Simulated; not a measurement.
Consider a (001) superlattice of 15 double layers of GaAs and 3 of InP (both in the zinc blende type), in-plane lattice that of InP; the cell holds Ga15As15In3P3; its two interfaces are unlike, and offsets are their mean.

Calculation: PBE (plane waves to 420 eV, PAW). No spin–orbit coupling. Its k-point mesh 7×7×1, Fermi–Dirac width 0.01 eV.

Question: Predict its period.

Answer: 
| Property | Value |
|---|---|
| period | 50.63 Å |
| in-plane lattice vector | 4.215 Å |
| strain of bulk GaAs held on this lattice, in plane and along the normal | +3.74 %, then -3.25 % |
